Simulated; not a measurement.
Ge: pressure series

The parent structure is Ge in its metastable ST12 form, not the diamond structure (space group P4_32_12, No. 96; a = 5.929 Å, c = 6.954 Å).

Cell and atoms are relaxed at each pressure.

Level of theory: PBEsol (PAW, scalar-relativistic without spin-orbit coupling).

```tsv
variant	band gap	volume per atom	width of the top valence band
base	0.45 eV	20.37 Å³	1.02 eV
P = −2 GPa	0.36 eV	21.16 Å³	0.99 eV
P = −1 GPa	0.41 eV	20.74 Å³	1.00 eV
P = 0.3 GPa	0.46 eV	20.27 Å³	1.03 eV
P = 0.7 GPa	0.48 eV	20.14 Å³	1.03 eV
P = 1.5 GPa	0.49 eV	19.89 Å³	1.06 eV
P = 3 GPa	0.50 eV	19.46 Å³	1.12 eV
P = 5 GPa	0.47 eV	18.96 Å³	1.20 eV
P = 7.5 GPa	0.40 eV	18.43 Å³	1.29 eV
P = 10 GPa	0.34 eV	17.97 Å³	1.37 eV
```

Gaps are Kohn–Sham eigenvalue differences; semilocal functionals usually give less than the measured gap. Each relaxation kept the symmetry of its starting cell; stability was not tested.
